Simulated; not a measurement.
Base system: SnO (space group P4/nmm, No. 129; a = 3.769 Å, c = 4.557 Å; layered, stacked along the Cartesian z axis; relaxed with 0.1 eV smearing). Axes: x, y, z lie along a, b, c of the conventional cell.

Computed with PBEsol-D3(BJ), no SOC.

It is then changed as follows: biaxial strain +2.70 %, plane normal [001], relaxed out of plane (Cartesian); in-plane vectors clamped, the third vector and the atoms free.

Predict the new ratio −ε⊥/ε∥.

The ratio −ε⊥/ε∥ comes out as 0.72.

No phonon test of stability was made. All final runs are without spin polarisation.
